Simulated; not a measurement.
Consider interstitial Rb in RbBr (Fm-3m), charge state +1. The step: a direct hop of the extra Rb from one void to the next, while the ions around it give way; the atom moves 3.49 Å along (0.00, 0.00, -0.50) of the unit cell; the moving atom starts with neighbours 4 Br at 3.14; 4 Rb at 3.56 Å and ends with 4 Br at 3.14; 4 Rb at 3.56 Å. DFT values are from the program (plane-wave PAW, 420 eV unless said) in a cell of 64 host sites, spin-restricted, static, with no finite-size correction. The charge state is imposed; whether it is stable for some Fermi level was not computed. Sites that were not tried may lie lower. For the PBE band: the saddle point's order was not checked, and it lies on a symmetry element of the cell, where a band can be held.

```json
[
 {"Level": "CHGNet universal potential (has no charge state), its own band", "Forward barrier (eV)": "0.34", "Cost of the band or of the saddle's single point": "-"},
 {"Level": "PBE, the Γ point alone, band relaxed", "Forward barrier (eV)": "0.46", "Cost of the band or of the saddle's single point": "roughly 21 core-minutes"},
 {"Level": "PBE, a 2×2×2 k-point mesh shifted by half a step, same geometries", "Forward barrier (eV)": "0.48", "Cost of the band or of the saddle's single point": "around 6 core-minutes (rough)"},
 {"Level": "r2SCAN at 500 eV, the Γ point alone, same geometries", "Forward barrier (eV)": "0.49", "Cost of the band or of the saddle's single point": "around 2.4 core-minutes (rough)"}
]
```

The program is an electronic-structure code.
